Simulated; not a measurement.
Surface energy of the (111) surface of fcc Pb in its 1x1 cell, outermost plane spacing 2.91 Å in the ideal cut, worked from total energies, which count from the potentials' own zero.

These are PBE (plane waves to 420 eV, PAW) values and carry that method's errors.

Slab: 3 atoms, 5.8 Å thick at the start (thin: gaps and levels are the slab's own); k 12x12x1, smearing 0.1 eV, dipole-corrected; all atoms relaxed; start symmetry kept, larger cells not searched; no spin, no spin-orbit, no U.

| quantity | value |
|---|---|
| slab, Pb3 | -35718.7868 eV |
| bulk cell, Pb, on the slab's in-plane mesh | -11906.4118 eV |
| area of one face | 10.993 Å² |

### Question
What surface energy follows, as the mean over the slab's two faces?

### Answer
the slab holds N = 3 bulk cells, so E(slab) − N·E(bulk) = 0.449 eV. Divided by 2A = 21.99 Å² this is 20.4 meV/Å², and with 1 eV/Å² = 16.02 J/m², γ = 0.33 J/m².
